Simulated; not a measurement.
Take TiB₂ (space group P6/mmm, No. 191) as the base.

```
CELL_PARAMETERS angstrom
      2.99392     0.00000     0.00000
     -1.49696     2.59281     0.00000
      0.00000     0.00000     3.15953
ATOMIC_POSITIONS crystal
  Ti 0.00000 0.00000 0.00000
  B  0.66667 0.33333 0.50000
  B  0.33333 0.66667 0.50000
```

Computed with DFT with LDA, PAW potentials and a 420 eV plane-wave cutoff, no spin-orbit coupling.

Base values:

* **Density**: 4.70 g/cm³
* **Band gap**: zero

One thing is altered: a hydrostatic pressure of 0.9 GPa.

**Question.** What happens to the density and band gap?

**Answer.** The density goes up by 0.02 g/cm³ (4.70 g/cm³ → 4.72 g/cm³); the band gap stays zero.

A case with no gap was solved on a k-mesh chosen for an insulator, which is coarse for it. Load acts through the strain it causes; cell and atoms are relaxed under it. Whether these cells are dynamically stable was not tested. All final runs are without spin polarisation.
